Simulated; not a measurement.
System: C vacancy in 3C silicon carbide (neutral cell). The step: a nearby C atom hops onto the vacant site; the atom moves 3.21 Å along (0.00, -0.52, -0.52) of the unit cell; the moving atom starts with neighbours 2 Si at 1.88, 2 Si at 1.89 Å and ends with 2 Si at 1.88, 2 Si at 1.89 Å. DFT values are from the program (plane-wave PAW, 420 eV unless said) in a cell of 216 host sites, spin-restricted, static, with no finite-size correction. The charge state is imposed; whether it is stable for some Fermi level was not computed. Forms of the defect that were not tried may lie lower. For the PBE band: the saddle point's order was not checked, and it lies on a symmetry element of the cell, where a band can be held.

```json
[
 {"Level": "CHGNet universal potential (has no charge state), its own band", "Forward barrier (eV)": "2.78", "Cost of the band or of the saddle's single point": "-"},
 {"Level": "PBE, one k-point at (0.250, 0.250, 0.250), band relaxed", "Forward barrier (eV)": "3.64", "Cost of the band or of the saddle's single point": "around 5 core-hours (rough)"},
 {"Level": "PBE, a 2×2×2 k-point mesh shifted by half a step, same geometries", "Forward barrier (eV)": "3.66", "Cost of the band or of the saddle's single point": "around 10 core-minutes (rough)"},
 {"Level": "r2SCAN at 500 eV, one k-point at (0.250, 0.250, 0.250), same geometries", "Forward barrier (eV)": "[?]", "Cost of the band or of the saddle's single point": "very roughly 5 core-minutes"}
]
```

Problem. Fill in the missing entries.

Solution. 
- r2SCAN at 500 eV, one k-point at (0.250, 0.250, 0.250), same geometries, Forward barrier (eV): 3.99

The program is a quantum-chemistry and plane-wave code.
